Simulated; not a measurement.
## CsSnI3: band gap against strain

CsSnI3 (cubic perovskite, Pm-3m, 49.329 Å³/atom at rest, cube axes along x, y and z) under a strain ε along a cube axis (axis z), the other axes held. PBE in a plane-wave DFT program (PAW, default set), 420 eV, 6×6×6 Γ-centred mesh, Fermi-Dirac smearing 0.05 eV; ions are relaxed within the symmetry of each cell. Gaps are the smallest over the k-mesh and a band path, without spin-orbit coupling; in all rows the valence edge lies at about 0.9 Å⁻¹ from Γ and the conduction edge at about 0.9 Å⁻¹ from Γ.

Here s stands for strain and Eg for gap.

| strain (%) | gap (eV) |
|---|---|
| -3.00 | ? |
| -1.80 | 0.33 |
| -1.20 | 0.37 |
| -0.60 | 0.41 |
| 0.00 | 0.45 |

Using a straight line, estimate the missing Eg at s = -3.00 from the other rows, showing the fit.

Means: s -0.90000, Eg 0.390. About the means, the sum of products is 0.12000 and the sum of squares of s is 1.8000; the slope is their ratio. Least squares gives Eg = 0.450 + 0.0667·s. Residuals (row less fit): 0.000, 0.000, 0.000, 0.000; standard error 0.000 (degrees of freedom: 2). Over these rows the gap moves by 6.7 ± 0.2 eV per unit strain. At the withheld row, Eg = 0.450 + 0.0667 × (-3.0) = 0.250 eV. The calculation gives 0.24 eV, 0.010 eV below the prediction (4.8 % of the range of Eg in the table). The row lies outside the fitted rows, so this is an extrapolation. The fitted rows scatter only by rounding.

The primitive cell can neither tilt nor turn polar against its symmetry, as such crystals can under strain. CsSnI3 is here the ideal cubic form; the compound distorts at low or room temperature. Spin-orbit coupling is left out, which can shift this property for CsSnI3. Rows are the converged runs of the series near zero and its far end; series whose fitted rows scatter by over a few per cent of the range, as at a crossing or softening among them, aren't shown in this form. Most that stay on the fit to the last digits aren't either.
